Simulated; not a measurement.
Start of a relaxation of fcc La (1 1 0) on Si0.875Ge0.125, ordered (1 1 0) (film strained to the substrate, started from cuts of the bulks and a machine-learned relaxation), prepared with a machine-learned potential:

```yaml
crystal:
  lattice:
    - [7.77865, 0.00000, -0.04841]
    - [0.00000, 5.50034, -0.02898]
    - [0.48944, 1.69294, 23.33020]
  atoms:
    - { symbol: Ge, position: [0.63288, 0.94518, 0.10291] }
    - { symbol: Si, position: [0.13259, 0.93440, 0.11006] }
    - { symbol: Si, position: [0.63698, 0.29339, 0.03345] }
    - { symbol: Si, position: [0.13707, 0.24528, 0.03786] }
    - { symbol: Si, position: [0.37701, 0.48098, 0.01774] }
    - { symbol: Si, position: [0.89863, 0.48053, 0.01770] }
    - { symbol: Si, position: [0.88681, 0.68669, 0.10558] }
    - { symbol: Si, position: [0.37846, 0.68650, 0.10567] }
    - { symbol: Ge, position: [0.12635, 0.89178, 0.27618] }
    - { symbol: Si, position: [0.62647, 0.89246, 0.27451] }
    - { symbol: Si, position: [0.12904, 0.16735, 0.19212] }
    - { symbol: Si, position: [0.62910, 0.16546, 0.19159] }
    - { symbol: Si, position: [0.87824, 0.41476, 0.19088] }
    - { symbol: Si, position: [0.38012, 0.41503, 0.19105] }
    - { symbol: Si, position: [0.38039, 0.64011, 0.27444] }
    - { symbol: Si, position: [0.87279, 0.64046, 0.27406] }
    - { symbol: Ge, position: [0.62319, 0.84869, 0.44422] }
    - { symbol: Si, position: [0.12304, 0.84528, 0.44470] }
    - { symbol: Si, position: [0.62537, 0.12201, 0.35716] }
    - { symbol: Si, position: [0.12517, 0.12246, 0.36026] }
    - { symbol: Si, position: [0.37604, 0.37111, 0.35780] }
    - { symbol: Si, position: [0.87480, 0.37118, 0.35750] }
    - { symbol: Si, position: [0.87616, 0.59386, 0.44199] }
    - { symbol: Si, position: [0.37030, 0.59444, 0.44204] }
    - { symbol: Si, position: [0.12176, 0.06834, 0.53099] }
    - { symbol: Si, position: [0.62171, 0.06680, 0.53627] }
    - { symbol: Si, position: [0.87093, 0.27883, 0.51360] }
    - { symbol: Si, position: [0.37400, 0.27922, 0.51368] }
    - { symbol: La, position: [0.36662, 0.05818, 0.64766] }
    - { symbol: La, position: [0.87159, 0.05820, 0.64761] }
    - { symbol: La, position: [0.61986, 0.57349, 0.57610] }
    - { symbol: La, position: [0.11970, 0.57710, 0.57298] }
    - { symbol: La, position: [0.88941, 0.01694, 0.81082] }
    - { symbol: La, position: [0.38948, 0.01700, 0.81074] }
    - { symbol: La, position: [0.12747, 0.53557, 0.73910] }
    - { symbol: La, position: [0.62722, 0.53572, 0.73979] }
    - { symbol: La, position: [0.39623, 0.97080, 0.97589] }
    - { symbol: La, position: [0.88365, 0.97097, 0.97600] }
    - { symbol: La, position: [0.64304, 0.49353, 0.90246] }
    - { symbol: La, position: [0.14302, 0.48965, 0.90327] }
```

These are PBE (plane waves to 420 eV, PAW) values and carry that method's errors. Spin–orbit coupling is left out; the runs are not spin-polarised. Its k-point mesh 4×5×1, Fermi–Dirac width 0.05 eV.

Held fixed: cell quantities a, b, gamma; free forces relaxed under 0.04 eV/Å.

What does it relax into, and how much energy is released?

The energy falls by 0.441 eV, and the end has space group P1.

```yaml
crystal:
  lattice:
    - [7.77814, -0.00044, -0.10143]
    - [-0.00033, 5.50006, -0.06304]
    - [0.32889, 1.54720, 23.10613]
  atoms:
    - { symbol: Ge, position: [0.62988, 0.93232, 0.10736] }
    - { symbol: Si, position: [0.12989, 0.93413, 0.10807] }
    - { symbol: Si, position: [0.63020, 0.25190, 0.03214] }
    - { symbol: Si, position: [0.13020, 0.24032, 0.03346] }
    - { symbol: Si, position: [0.37765, 0.47554, 0.01896] }
    - { symbol: Si, position: [0.88288, 0.47558, 0.01897] }
    - { symbol: Si, position: [0.88446, 0.68169, 0.10566] }
    - { symbol: Si, position: [0.37536, 0.68164, 0.10566] }
    - { symbol: Ge, position: [0.12896, 0.89444, 0.27573] }
    - { symbol: Si, position: [0.62900, 0.89406, 0.27537] }
    - { symbol: Si, position: [0.12941, 0.16935, 0.19074] }
    - { symbol: Si, position: [0.62944, 0.16828, 0.19243] }
    - { symbol: Si, position: [0.87922, 0.41522, 0.18983] }
    - { symbol: Si, position: [0.37963, 0.41519, 0.18984] }
    - { symbol: Si, position: [0.38207, 0.64246, 0.27389] }
    - { symbol: Si, position: [0.87590, 0.64236, 0.27389] }
    - { symbol: Ge, position: [0.62820, 0.85318, 0.44366] }
    - { symbol: Si, position: [0.12819, 0.85541, 0.44441] }
    - { symbol: Si, position: [0.62859, 0.12813, 0.35851] }
    - { symbol: Si, position: [0.12864, 0.12788, 0.36100] }
    - { symbol: Si, position: [0.37859, 0.37488, 0.35776] }
    - { symbol: Si, position: [0.87865, 0.37473, 0.35776] }
    - { symbol: Si, position: [0.88266, 0.60226, 0.44178] }
    - { symbol: Si, position: [0.37378, 0.60228, 0.44179] }
    - { symbol: Si, position: [0.12783, 0.06547, 0.53118] }
    - { symbol: Si, position: [0.62784, 0.07407, 0.53152] }
    - { symbol: Si, position: [0.87958, 0.30119, 0.51710] }
    - { symbol: Si, position: [0.37622, 0.30115, 0.51711] }
    - { symbol: La, position: [0.37881, 0.05934, 0.64573] }
    - { symbol: La, position: [0.87672, 0.05934, 0.64569] }
    - { symbol: La, position: [0.62759, 0.58119, 0.58238] }
    - { symbol: La, position: [0.12762, 0.57584, 0.58454] }
    - { symbol: La, position: [0.87725, 0.01036, 0.81154] }
    - { symbol: La, position: [0.38107, 0.01044, 0.81163] }
    - { symbol: La, position: [0.12942, 0.53168, 0.73944] }
    - { symbol: La, position: [0.62946, 0.53130, 0.73828] }
    - { symbol: La, position: [0.38201, 0.96710, 0.96737] }
    - { symbol: La, position: [0.87896, 0.96713, 0.96737] }
    - { symbol: La, position: [0.63027, 0.48561, 0.90394] }
    - { symbol: La, position: [0.13051, 0.48530, 0.90491] }
```
